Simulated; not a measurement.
The cell is made up: elements placed on another compound's structure type, so the phase may be hypothetical.

By PBEsol, the system below comes out a metal.

```yaml
crystal:
  lattice:
    - [3.76947, 0.00000, 0.00000]
    - [0.00000, 3.76947, 0.00000]
    - [0.00000, 0.00000, 3.76947]
  atoms:
    - { symbol: Al, position: [0.00000, 0.00000, 0.00000] }
    - { symbol: Ni, position: [0.00000, 0.50000, 0.50000] }
    - { symbol: Ni, position: [0.50000, 0.00000, 0.50000] }
    - { symbol: Ni, position: [0.50000, 0.50000, 0.00000] }
    - { symbol: B, position: [0.50000, 0.50000, 0.50000] }
```

Space group of this cell: Pm-3m, anti-perovskite. The cell was relaxed by PBE-D3(BJ); by PBEsol its mean pressure is -0.7 GPa.

Signs of the converged moments (0: under 0.4 μB), in the order of the atoms: 0 0 0 0 0.

The current flows along the normal of the first two printed cell vectors. No spin-orbit coupling; the value is a mean over 0.1 eV about the Fermi level. The run is spin-polarised; it started from parallel moments on Ni, which vanished, so the state is non-magnetic.

### Question
Give the ballistic conductance per area that PBEsol yields.

### Answer
0.73 × 10¹⁵ S/m² for both spins.
